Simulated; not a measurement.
## rock-salt TaC (1 1 1) on wurtzite GaN (0 0 1) (film strained to the substrate, started from cuts of the bulks and a machine-learned relaxation; slabs Ga6N6 and C4Ta4, both on their formulas)

A periodic stack without vacuum, rock-salt TaC (1 1 1) on wurtzite GaN (0 0 1) (film strained to the substrate, started from cuts of the bulks and a machine-learned relaxation; slabs Ga6N6 and C4Ta4, both on their formulas): substrate slab Ga6N6, film C4Ta4, surface cells [[0, -1], [1, 0]] and [[1, 0], [0, 1]], film strained by +1.7 and +1.7 %, outermost planes Ga/N and C/Ta as cut, which need not be the usual terminations.

The start was prepared with a machine-learned potential, and the result is one local minimum, with the in-plane cell held and forces under 0.04 eV/Å; the film can end far from its bulk form.

All values below come from PBE (plane waves to 420 eV, PAW). Scalar-relativistic, without spin–orbit coupling; the runs are not spin-polarised; PBE gaps are too small against experiment. Its k-point mesh 11×11×1, Fermi–Dirac width 0.05 eV.

interface area: 9.0 Å²
period: 27.89 Å
heights between the nearest atoms of the two slabs at the two interfaces: 1.18 and 2.07 Å
Ga–Ta contacts across the interfaces within 1.22 times the sum of covalent radii: 3, mean 2.79 Å
C–N contacts across the interfaces within 1.22 times the sum of covalent radii: 1, mean 1.18 Å
estimate of the barrier: withheld, since the two interfaces are unlike
slope of the mean potential energy in the substrate: +1.4 MV/cm × e

```xyz
20
Lattice="3.2180 0.0002 0.0552 1.6106 2.7855 -0.0775 -0.4794 -0.8009 27.9315" Properties=species:S:1:pos:R:3 pbc="T T T"
Ga     3.5285     1.8378     1.0825
Ga     1.8743     1.0084     3.6984
N      3.4948     1.9126     3.0496
N      1.8404     1.0835     5.6705
Ga     3.4388     2.0367     6.3125
Ga     1.7843     1.2077     8.9397
N      3.4049     2.1117     8.2827
N      1.7504     1.2825    10.9097
Ga     3.3488     2.2356    11.5522
Ga     1.6946     1.4055    14.1654
N      3.3150     2.3101    13.5234
N      1.6620     1.4768    16.0625
C      1.6418     1.5214    17.2416
C      3.1940     0.7172    20.5805
C     -0.0699    -1.0411    23.2089
C      1.4956    -0.0154    25.7691
Ta     3.2127    -1.1829    19.5042
Ta     1.5624    -0.1628    21.8742
Ta     3.1270     0.8650    24.4883
Ta    -0.1342    -0.8994    26.9557
```
